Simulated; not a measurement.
**ZnS under a change: pressure 1.5 GPa**

Start from ZnS (space group R3m, No. 160; a = 3.784 Å, c = 27.900 Å (hexagonal axes)).

The change: cell and atoms relaxed at a pressure of 1.5 GPa.

The values are results of Kohn–Sham DFT with the PBEsol functional, run with PAW and 420 eV plane waves, spin-orbit coupling left out, not measurements. k-mesh 10×10×10 (Γ-centred); smearing 0.05 eV (Fermi–Dirac).

The volume per atom drops by 0.35 Å³ to 18.87 Å³ and the density rises by 0.08 g/cm³ (4.21 g/cm³ → 4.29 g/cm³). The lattice parameter a shrinks by 0.024 Å (3.784 Å → 3.760 Å) and the c/a ratio grows by 0.003 to 7.377. The shortest interatomic distance decreases by 0.014 Å, from 2.318 Å to 2.304 Å and the enthalpy H = E + PV relative to the base's energy is +0.18 eV/atom. The band gap grows by 0.08 eV to 2.21 eV and the gap character is still direct at Γ. The mean gap deformation potential ΔEg/Δln V amounts to -4.3 eV and the electron mass changes from 0.16 mₑ along c, 0.17 mₑ across (at Γ) to 0.16 mₑ along c, 0.18 mₑ across (at Γ). The valence-band top at Γ (three highest levels, from the VBM) remains 0.00, 0.00, -0.06 eV and the valley order (the lowest conduction-band minima on the path, energy above the VBM, named in the base's zone) becomes Γ 2.21 eV; L (0, 0, 1/2) 3.17 eV; F (1/2, 0, 1/2) 3.20 eV (base: Γ 2.13 eV; L (0, 0, 1/2) 3.18 eV; F (1/2, 0, 1/2) 3.20 eV).

Cost of the whole job for the changed cell (relaxation, final SCF and bands): very roughly 4 core-minutes.

Load acts through the strain it causes; cell and atoms are relaxed under it. Effective masses come from finite differences of ±0.01 Å⁻¹. No phonon test of stability was made. This is not the structure that ZnS has at room temperature and ambient pressure.
